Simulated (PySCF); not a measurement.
PySCF 2.14.0, WB97X/def2-svp: Y(Cl)3 ([Cl][Y]([Cl])[Cl]), 4 atoms. The geometry is a generated start, not checked to be a minimum at this level.

```yaml
task: energy
method: wb97x
basis: def2-svp
mol.max_memory: 7000 MB
mf.init_guess: minao (default)
mf.DIIS: CDIIS (default)
mf.diis_space: 8 (default)
mf.conv_tol: 1e-09 (default)
mf.grids.level: 3 (default)
effective_core_potentials: those of the basis set, past Kr
basis functions (reference run): 85
grid points (reference run): 78520
```

```xyz
4

Y     -0.2723    -0.7994    -0.5105
Cl     2.0144    -0.0610    -0.3433
Cl    -0.6580    -0.5544     1.8544
Cl    -1.0842     1.4147    -1.0006
```

The reference run uses exact four-centre integrals. One run each, on a shared machine, so no times are given.

Settings tried, all else as in the reference:
- density fitting
- COSX exchange (sgx_fit, pjs) with fitted J, mf.with_df.grids_level_i = 1, mf.with_df.grids_level_f = 2 (default)
- COSX exchange (sgx_fit, pjs) with fitted J, mf.with_df.grids_level_i = 1, mf.with_df.grids_level_f = 1
- COSX exchange (sgx_fit, pjs) with fitted J, mf.with_df.grids_level_i = 1, mf.with_df.grids_level_f = 4
- density fitting, auxbasis = autoaux
- COSX exchange (sgx_fit, pjs) with fitted J, mf.with_df.grids_level_i = 1, mf.with_df.grids_level_f = 3
- density fitting, auxbasis = def2-universal-jfit
- density fitting of J alone, exact K

Question: Sort the settings: which keep to the reference within 0.10 meV/atom in energy, and which don't?

Answer: Within it: density fitting, auxbasis = autoaux. At the edge (between 0.75 and 1.33 times the tolerance): density fitting. Outside: COSX exchange (sgx_fit, pjs) with fitted J, mf.with_df.grids_level_i = 1, mf.with_df.grids_level_f = 3; COSX exchange (sgx_fit, pjs) with fitted J, mf.with_df.grids_level_i = 1, mf.with_df.grids_level_f = 2 (default); COSX exchange (sgx_fit, pjs) with fitted J, mf.with_df.grids_level_i = 1, mf.with_df.grids_level_f = 4; density fitting of J alone, exact K; COSX exchange (sgx_fit, pjs) with fitted J, mf.with_df.grids_level_i = 1, mf.with_df.grids_level_f = 1; density fitting, auxbasis = def2-universal-jfit.

| setting | energy against the reference |
|---|---|
| density fitting, auxbasis = autoaux | under 0.001 meV/atom |
| density fitting | −0.12 meV/atom |
| COSX exchange (sgx_fit, pjs) with fitted J, mf.with_df.grids_level_i = 1, mf.with_df.grids_level_f = 3 | −0.22 meV/atom |
| COSX exchange (sgx_fit, pjs) with fitted J, mf.with_df.grids_level_i = 1, mf.with_df.grids_level_f = 2 (default) | −0.23 meV/atom |
| COSX exchange (sgx_fit, pjs) with fitted J, mf.with_df.grids_level_i = 1, mf.with_df.grids_level_f = 4 | −0.23 meV/atom |
| density fitting of J alone, exact K | −0.24 meV/atom |
| COSX exchange (sgx_fit, pjs) with fitted J, mf.with_df.grids_level_i = 1, mf.with_df.grids_level_f = 1 | −0.45 meV/atom |
| density fitting, auxbasis = def2-universal-jfit | +6500 meV/atom |

Total energies are compared; such shifts often cancel in part in energy differences. sgx_fit (COSX, pjs=True) fits J as well, so its difference is the sum of the grid's shift in exchange and the fit's in Coulomb. def2-universal-jfit is made for Coulomb alone and misses functions that exchange needs. No test of the SCF solution's stability was run. Also tried and not ranked: density fitting, auxbasis = def2-universal-jkfit (same energy as a listed run). The tolerance is a choice made for this comparison.
